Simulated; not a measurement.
GaN (I-4m2), r2SCAN with spin-orbit coupling, rigid bands run with an electronic-structure code: Condition of this run: uniaxial stress along [001] of -28 GPa (compression positive) (the target of the relaxation). band gap 1.37 eV, N_c = 1.35e18 cm⁻³ and N_v = 1.08e20 cm⁻³ at 300 K, conductivity masses along y (a = (0.00, 2.17, 2.54) Å; b = (2.17, 0.00, 2.54) Å; c = (2.17, 2.17, 0.00) Å) of 0.136 mₑ (electrons) and 0.571 mₑ (holes). Take k_BT = 0.02585 eV.

**Question.** Find the intrinsic carrier density and the intrinsic Fermi level.

**Answer.** n_i = √(N_c N_v) exp(−E_g/2k_BT) = 1.21e19 × exp(−26.50) = 3.8e7 cm⁻³. The level lies (k_BT/2) ln(N_v/N_c) = 57 meV from mid-gap (positive towards the conduction band). Each 0.1 eV added to the gap lowers n_i by a factor of 6.9.

**Question.** What thermal injection velocity √(2k_BT/πm) limits a ballistic channel along the direction named?

**Answer.** 1.46e7 cm/s for electrons and 7.12e6 cm/s for holes, a ratio of √(m_h/m_e) = 2.05, for dilute carriers.

**Question.** A film of it is 5 nm thick, with its normal along the direction named. Estimate the confinement energies in an infinite well.

**Answer.** ħ²π²/(2m t²) = 0.376 eV·nm²/(m/mₑ × t²) gives 111 meV for electrons and 26.3 meV for holes, so the gap would widen to about 1.51 eV. Finite barriers and nonparabolic bands lower this, and with several valleys or bands the heaviest mass along the normal sets the lowest level, not this average.

Rigid, parabolic bands with the computed gap; masses take one relaxation time for all states. Geometry: cell and atoms relaxed with PBEsol.
